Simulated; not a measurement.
## Computed paths: interstitial Al in zinc-blende AlSb, charge state +3

System: interstitial Al in zinc-blende AlSb (charge state +3). Computed with PBE, PAW (plane waves to 420 eV).

64-site cell at the relaxed PBE lattice, one k-point at (0.250, 0.250, 0.250), smearing 0.01 eV, spin-restricted, no finite-size correction. Static, classical nuclei. Spin-orbit coupling is left out. The charge state is imposed; whether it is stable for some Fermi level was not computed. Sites that were not tried may lie lower. At the end site of the hop, about 2.0 holes lie at energies of the host's valence band, so they may not be on the defect, and the backward barrier may not be that of a defect that holds the full charge of +3. The start site and the saddle have no such holes.

Barriers: single points on a 2×2×2 k-point mesh shifted by half a step at the bands' geometries.

| Route | Start site over the lowest site run (eV) | Hop (Å) | Forward barrier (eV) | Backward barrier (eV) | Neighbours at the start | Neighbours at the saddle | Saddle order | Forward, on the band's own sampling (eV) |
|---|---|---|---|---|---|---|---|---|
| one Al atom jumps by itself | 0.00 | 2.67 | 0.54 | 0.26 | 6 Al at 3.20; 3 Sb at 2.74, Sb at 2.75 Å | 3 Al at 2.78; 3 Sb at 2.68 Å | not checked, on a symmetry element | 0.57 |

Paths come from climbing-image nudged elastic band runs.  A band can be held on a symmetry element, so unchecked saddle points there may be too high. A further band (one Al atom jumps by itself, 2.68 Å) gave 0.57 eV forward on its own sampling, 0.57 eV above the lowest site run. It joins the same two kinds of site, so it is the same hop and has the same holes at its end.
